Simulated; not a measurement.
System: Ca(OH)₂ (P-3m1, No. 164). Method: r²SCAN (PAW).

Numerical settings: plane-wave cutoff 560 eV, 12×12×8 k mesh (along the axes of the cell as run), Fermi–Dirac smearing 0.01 eV, scalar-relativistic PAW data made under PBE.

The cell is scaled about its equilibrium volume:

Shape and atoms are relaxed at each volume.

```json
[
 {"V (Å³/atom)": "10.331", "P (GPa)": "1.61", "direct gap at Γ (eV)": "5.074", "c (Å)": "4.718", "a (Å)": "3.555"},
 {"V (Å³/atom)": "10.546", "P (GPa)": "0.73", "direct gap at Γ (eV)": "4.988", "c (Å)": "4.777", "a (Å)": "3.570"},
 {"V (Å³/atom)": "10.762", "P (GPa)": "0.01", "direct gap at Γ (eV)": "4.905", "c (Å)": "4.838", "a (Å)": "3.584"},
 {"V (Å³/atom)": "10.977", "P (GPa)": "-0.61", "direct gap at Γ (eV)": "4.825", "c (Å)": "4.901", "a (Å)": "3.596"},
 {"V (Å³/atom)": "11.192", "P (GPa)": "-1.09", "direct gap at Γ (eV)": "4.749", "c (Å)": "4.967", "a (Å)": "3.607"}
]
```

A straight line through the gaps at Γ against ln V gives a volume deformation potential dE_g(Γ)/d ln V of -4.1 eV: the gap at Γ widens under compression.

Note: the relaxation could not lower the start's symmetry, so the cell can be a saddle point above a distorted one; the bulk modulus comes from volumes at which shape and atoms were relaxed.

The program is an electronic-structure code.
